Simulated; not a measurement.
# A computed series for CsSnI3: pressure series

Start from CsSnI3 in the cubic perovskite structure (space group Pm-3m, No. 221; a = 6.271 Å).

Cell and atoms are relaxed at each pressure.

All numbers come from PBE/PAW, no spin-orbit coupling.

Computed cases, in order: pressure −2 GPa; pressure −1 GPa; 0 GPa (base); pressure 0.3 GPa; pressure 0.7 GPa; pressure 1.5 GPa; pressure 3 GPa; pressure 5 GPa; pressure 7.5 GPa; pressure 10 GPa.

### Question
Between which two neighbouring cases does the band gap open or close?

### Answer
Between pressure 1.5 GPa (0.12 eV) and pressure 3 GPa (zero). The whole series: pressure −2 GPa: 1.15 eV; pressure −1 GPa: 0.78 eV; 0 GPa (base): 0.45 eV; pressure 0.3 GPa: 0.40 eV; pressure 0.7 GPa: 0.30 eV; pressure 1.5 GPa: 0.12 eV; pressure 3 GPa: zero; pressure 5 GPa: zero; pressure 7.5 GPa: zero; pressure 10 GPa: zero.

The mesh was chosen for an insulator and is coarse for the gapless case. Spin-orbit coupling, missing from the scalar runs, can matter with I. Load acts through the strain it causes; cell and atoms are relaxed under it. No phonon test of stability was made. No other phases were tried under pressure. The final runs are not spin-polarised. Many cubic perovskites are stable only at high temperature; tilts and polar distortions were not tested. A zero or small gap of CsSnI3 under pressure 0.7 GPa, CsSnI3 under pressure 1.5 GPa, CsSnI3 under pressure 3 GPa and CsSnI3 under pressure 5 GPa can be the functional's error rather than a property of the material.
